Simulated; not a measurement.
```
CELL_PARAMETERS angstrom
     -5.63893     5.63836     5.63890
      5.63724    -5.63932     5.63817
      5.63913     5.63953    -5.63986
ATOMIC_POSITIONS crystal
  Si 0.99443 0.24850 0.75093
  Ge 0.99456 0.49793 0.49853
  Ge 0.00745 0.75735 0.25089
  Ge 0.24950 0.00171 0.74596
  Si 0.00369 0.99920 0.00235
  Si 0.25511 0.24983 0.50347
  Si 0.25430 0.50244 0.25410
  Ge 0.49864 0.74317 0.74298
  Ge 0.24577 0.75177 0.00170
  Si 0.50070 0.00064 0.50437
  Si 0.50236 0.25395 0.25489
  Ge 0.74872 0.49780 0.74835
  Ge 0.49733 0.49866 0.99405
  Ge 0.74364 0.74554 0.49960
  Ge 0.75072 0.00155 0.25161
  Ge 0.75236 0.24966 0.99491
  Ge 0.24398 0.49643 0.00041
  Ge 0.24915 0.74997 0.74920
  Si 0.25729 0.00630 0.50134
  Ge 0.50185 0.25043 0.00411
  Ge 0.25200 0.25145 0.25329
  Si 0.49711 0.49414 0.74398
  Si 0.49510 0.75004 0.49545
  Ge 0.75393 0.99764 0.99784
  Ge 0.49988 0.00537 0.25668
  Si 0.74821 0.24604 0.74442
  Si 0.74471 0.49641 0.49758
  Si 0.99749 0.75260 0.99762
  Ge 0.75054 0.74935 0.24983
  Ge 0.99773 0.00187 0.75299
  Ge 0.00617 0.25025 0.50676
  Ge 0.00557 0.50202 0.24980
```

The mixing enthalpy is taken against the end members in the diamond type, relaxed in the same cell and mesh.

Calculation: PBE (plane waves to 420 eV, PAW). No spin–orbit coupling; PBE gaps are too small against experiment. Its k-point mesh 3×3×3, Fermi–Dirac width 0.01 eV.

Task: Give the composition and order of this alloy cell, and its volume, bond lengths, mixing enthalpy and gap.

Result: A 32-atom cell of (Si,Ge) started in the diamond structure, site fractions Si 0.375, Ge 0.625, short-range order 0.00 in the first shell of the mixed sites (0 is random, a negative value favours unlike neighbours), space group P1 at the end.
volume per atom: 22.41 Å³
Ge–Si bonds: 2.431 Å on average, from 2.414 to 2.451 (30)
Ge–Ge bonds: 2.478 Å on average, from 2.457 to 2.489 (25)
Si–Si bonds: 2.379 Å on average, from 2.366 to 2.401 (9)
mixing enthalpy per site of the mixed sublattice: 16 meV
departure of the mean lattice parameter from Vegard's line: -0.2 %
PBE gap over the mesh and listed points off it: 0.39 eV
